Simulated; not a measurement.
Results of r²SCAN-D4 (plane waves, PAW) for rock-salt LaSe.

Numerical settings: plane-wave cutoff 560 eV, 16×16×16 k mesh, Fermi–Dirac smearing 0.05 eV, scalar-relativistic PAW data made under PBE.

Energies at three volumes about the minimum:

```tsv
V (Å³/atom)	E − E_lowest (meV/atom)
27.651	2.71
28.215	0.00
28.779	2.52
```

### Question
Fit a parabola by hand: where is the minimum, what lattice constant follows, and what is the bulk modulus?

### Answer
Slopes: (0.00 − 2.71)/(28.215 − 27.651) = -4.805 and (2.52 − 0.00)/(28.779 − 28.215) = 4.468 meV/Å³. Curvature E″ = 2 × (4.468 − (-4.805))/(28.779 − 27.651) = 16.441 meV/Å⁶. From the middle of the first interval, the slope vanishes at V0 = 27.9330 − (-4.805)/16.441 = 28.225 Å³/atom. B = V0 E″ = 28.225 × 16.441 meV/Å³ × 0.1602 GPa per meV/Å³ = 74.3 GPa. With 8 atoms in the cube, a = (8 × 28.225)^(1/3) = 6.089 Å. The full Birch–Murnaghan fit to all volumes gives V0 = 28.215 Å³/atom and B0 = 74.2 GPa.

The program is an electronic-structure code.
